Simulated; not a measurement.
# How far PBE and r2SCAN part for Ti, Ti → Ca

Start from Ti (space group P6/mmm, No. 191; a = 4.5794 Å, c = 2.8316 Å; a cell from a computed database, its experimental status unchecked).

(Cell as relaxed with PBE.)

Levels (PAW, earlier PAW set): PBE (420 eV, no spin-orbit coupling); r2SCAN (500 eV, no spin-orbit coupling).

Each level relaxes its own structure.

```
base                      PBE    r2SCAN
-------------------  --------  --------
volume per atom      17.14 Å³  17.02 Å³
lattice parameter a   4.579 Å   4.568 Å
band gap                 zero      zero
```

It is then changed as follows: Ca takes the place of Ti on all its sites, then cell and atoms are relaxed.

```
quantity                 PBE  r2SCAN
-------------------  -------  ------
lattice parameter a  6.286 Å     ___
band gap                zero     ___
```

### Question
Given the PBE results, estimate those of r2SCAN.

### Answer

- lattice parameter a, r2SCAN: 6.335 Å
- band gap, r2SCAN: zero

PBE's lattice parameter a lies 0.049 Å below r2SCAN's (0.8 %); the two agree on the band gap. Neither level is exact; r2SCAN is the comparison here, not a measurement.

No phonon test of stability was made. As relaxed here, Ca is a hypothetical phase, not in the database extracts checked. All final runs are without spin polarisation. This is not the structure that Ti has at room temperature and ambient pressure.
